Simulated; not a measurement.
Defect migration in Ta3N5 (Cmcm): N vacancy, charge state +3. The step: one N atom jumps into the vacancy from a nearby N site; the atom moves 2.28 Å along (-0.44, 0.05, -0.14) of the unit cell; the moving atom starts with neighbours Ta at 2.04, Ta at 2.07, Ta at 2.25, Ta at 2.44 Å and ends with Ta at 2.03, Ta at 2.06, Ta at 2.19, Ta at 2.45 Å. DFT values are from the program (plane-wave PAW, 420 eV unless said) in a cell of 96 host sites, spin-restricted, static, with no finite-size correction. The charge state is imposed; whether it is stable for some Fermi level was not computed. Forms of the defect that were not tried may lie lower. The start lies 0.42 eV above the lowest site run (PBE). For the PBE band: the program found a first-order saddle point.

```tsv
Level	Forward barrier (eV)	Cost of the band or of the saddle's single point
CHGNet universal potential (has no charge state), its own band	0.64	-
PBE, the Γ point alone, band relaxed	0.74	very roughly 70 core-minutes
PBE, a 2×2×2 k-point mesh shifted by half a step, same geometries	0.77	very roughly 11 core-minutes
r2SCAN at 500 eV, the Γ point alone, same geometries	0.69	very roughly 2.5 core-minutes
```

The program is a quantum-chemistry and plane-wave code.
